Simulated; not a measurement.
Levels about the gap of amorphous Hf18O39Lu2 (59 atoms in a cell of 769 Å³, 9.05 g/cm³; zone centre alone, so wide bands show as single levels with stretches between that a denser mesh fills), at the geometry that PBE relaxed, where it gives 0.0 GPa on a denser mesh. The participation number counts the atoms over which a state spreads; weights are charges in smoothed Voronoi cells. The levels come from a single point, so bond lengths are those of that geometry. Method of the levels: PBE, scalar-relativistic without spin-orbit coupling. Sampling: the zone centre alone; Fermi-Dirac width 0.02 eV; no spin polarisation. At PBE the levels at the filled edge of the gap are localised (band-tail or defect states).

A CHGNet melt-quench gave the starting glass, which DFT then relaxed. O atoms were pushed apart under 1.9 Å during the dynamics, to hinder bonds among them. The hot cell started wider than the set density and was brought back towards it in steps. It is the lowest in DFT energy of 2 quenches. It is a model cell: composition and starting density were chosen by hand, and all elements were melted together. No dispersion term was used. Its density ended at the set value, 9.05 g/cm³. The quench (nominally 380 K/ps over its main leg) was far faster than any real one, so the model tends to hold more defects than a real film. One small periodic cell is one sample of the glass; other quenches scatter about these values. The volume was held where the preparation left it and the shape relaxed, at a PBE pressure of 0.0 GPa.

| E - E(highest filled), eV | filling | participation number | largest on | weight O | weight Hf | weight Lu |
|---|---|---|---|---|---|---|
| -0.46 | filled | 22.5 | O, 3 neighbours | 0.90 | 0.06 | 0.04 |
| -0.41 | filled | 17.3 | O, 3 neighbours | 0.91 | 0.04 | 0.05 |
| -0.38 | filled | 23.5 | O, 4 neighbours | 0.92 | 0.05 | 0.04 |
| -0.36 | filled | 20.3 | O, 3 neighbours | 0.92 | 0.04 | 0.03 |
| -0.13 | filled | 13.6 | O, 3 neighbours | 0.92 | 0.04 | 0.04 |
| -0.07 | filled | 8.7 | O, 3 neighbours | 0.94 | 0.04 | 0.02 |
| 0.00 | filled | 4.0 | O, 3 neighbours | 0.94 | 0.04 | 0.02 |
| 3.96 | empty | 23.1 | Hf, 7 neighbours | 0.43 | 0.56 | 0.01 |
| 4.11 | empty | 36.0 | Hf, 6 neighbours | 0.50 | 0.47 | 0.03 |
| 4.14 | empty | 19.5 | Hf, 6 neighbours | 0.38 | 0.59 | 0.02 |
| 4.25 | empty | 18.3 | Hf, 7 neighbours | 0.40 | 0.59 | 0.01 |
| 4.30 | empty | 27.0 | Hf, 7 neighbours | 0.37 | 0.62 | 0.01 |
| 4.43 | empty | 21.0 | Hf, 7 neighbours | 0.38 | 0.57 | 0.04 |
| 4.48 | empty | 28.3 | Hf, 7 neighbours | 0.36 | 0.62 | 0.02 |

Most localised among these is the filled level at +0.00 eV, on a O atom, which has 3 neighbours (Hf 2.06 Å, Lu 2.16 Å, Hf 2.16 Å).
